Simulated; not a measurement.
A set of cells, compared by their band gap.

Cell A: ScAlN2 (P1), 32 atoms in the cell; this is a structure built by hand that this text hasn't matched to a measured one, k-point mesh 6×6×3 on the run's own vectors.
```
CELL_PARAMETERS angstrom
      6.77327     0.03126     0.00220
     -3.35941     5.87498    -0.00690
      0.00334    -0.01048     9.87969
ATOMIC_POSITIONS crystal
  Al 0.17454 0.33376 0.24568
  Sc 0.83938 0.16689 0.48330
  N  0.18180 0.32462 0.43733
  N  0.84462 0.18814 0.20832
  Al 0.16780 0.33167 0.74841
  Sc 0.84306 0.18047 0.99348
  N  0.18913 0.34353 0.94117
  N  0.85177 0.17398 0.70539
  Al 0.65823 0.33103 0.24972
  Al 0.32621 0.16089 0.49645
  N  0.64200 0.32142 0.44784
  N  0.34824 0.19241 0.18715
  Sc 0.66152 0.33449 0.73561
  Al 0.34247 0.18263 0.99612
  N  0.65828 0.34404 0.94652
  N  0.30735 0.15104 0.69303
  Sc 0.65960 0.82613 0.22856
  Sc 0.32798 0.66448 0.49219
  N  0.66213 0.83011 0.44406
  N  0.31667 0.63962 0.18876
  Sc 0.66649 0.83072 0.74954
  Al 0.33044 0.65660 0.99468
  N  0.66098 0.82034 0.96750
  N  0.31327 0.65847 0.70703
  Sc 0.16995 0.83869 0.22538
  Sc 0.84125 0.67104 0.48527
  N  0.18059 0.85581 0.43529
  N  0.82266 0.64024 0.19612
  Al 0.16338 0.83465 0.75523
  Al 0.82644 0.65625 0.00057
  N  0.16642 0.83647 0.95575
  N  0.85535 0.67937 0.69854
```

Cell B: ScAlN2 (Pm), 32 atoms in the cell; this is a structure built by hand that this text hasn't matched to a measured one, k-point mesh 8×4×4 on the run's own vectors.
```xyz
32
Lattice="0.0000 -4.3782 0.0000 -8.6353 0.0000 -0.0014 -0.0013 0.0000 -8.5487" Properties=species:S:1:pos:R:3 pbc="T T T"
Sc    -0.0310     0.0000    -0.0132
N     -6.4639     0.0000    -0.1005
Al    -8.6681    -2.1891    -6.3804
N     -6.5397    -2.1891    -6.3028
Sc    -6.4679    -2.1891    -0.0497
N     -0.0914    -2.1891     0.0633
Sc    -6.4806     0.0000    -6.3450
N     -8.6381     0.0000    -6.4028
Sc    -8.6455     0.0000    -4.2626
N     -6.3780     0.0000    -4.1667
Sc    -8.6678    -2.1891    -2.1778
N     -6.3853    -2.1891    -2.2424
Al    -6.3891    -2.1891    -4.2335
N     -8.7014    -2.1891    -4.3414
Al    -6.4081     0.0000    -2.1831
N     -8.6283     0.0000    -2.1566
Sc    -4.2901     0.0000    -0.0779
N     -2.1695     0.0000    -0.1217
Sc    -4.2852    -2.1891    -6.3546
N     -2.0960    -2.1891    -6.3840
Al    -2.1732    -2.1891    -0.0666
N     -4.2366    -2.1891    -0.0819
Sc    -2.1488     0.0000    -6.3829
N     -4.3092     0.0000    -6.3312
Al    -4.3021     0.0000    -4.2137
N     -2.2568     0.0000    -4.1642
Al    -4.2985    -2.1891    -2.1858
N     -2.2545    -2.1891    -2.1543
Al    -2.2043    -2.1891    -4.2168
N     -4.2908    -2.1891    -4.1836
Al    -2.2353     0.0000    -2.1634
N     -4.3168     0.0000    -2.2316
```

Computed with an electronic-structure code (plane waves, PAW), its PAW set soft_1, cutoff 420 eV, 500 eV for r2SCAN. The structures are at rest with PBE; other levels are single points on them. Neutral cells; Fermi-Dirac smearing of at most 0.05 eV in the solids, energies taken to zero width. The lattices are those relaxed with PBE, so at other levels the solids can be strained, which adds to the spread. Larger cells are relaxed from a start prepared with the learned potential CHGNet, on a coarser mesh till forces fall under 0.03 eV/Å, which some starts already meet. Cells are local rest points, mostly with their start's symmetry. A dispersion term ran beside these levels; it doesn't touch the electrons. Gaps are highest filled to lowest empty Kohn-Sham level on the run's k-point mesh, states of defects and surfaces included; edges off the mesh make the true gap smaller, and under 0.08 eV counts as none; a gap is called direct where the least direct separation is within 0.02 eV of it.

Problem. What does PBE give for the band gap of each cell (eV)?

Solution. 
| cell | PBE |
|---|---|
| A | 2.92 |
| B | 0.72 |

With PBE the value of A exceeds that of B by 2.2 eV.

Problem. How do the other levels compare?

Solution. 
```
cell  r2SCAN
----  ------
A       3.34
B       1.11
```

With r2SCAN the value of A exceeds that of B by 2.23 eV.

The program is a first-principles code.
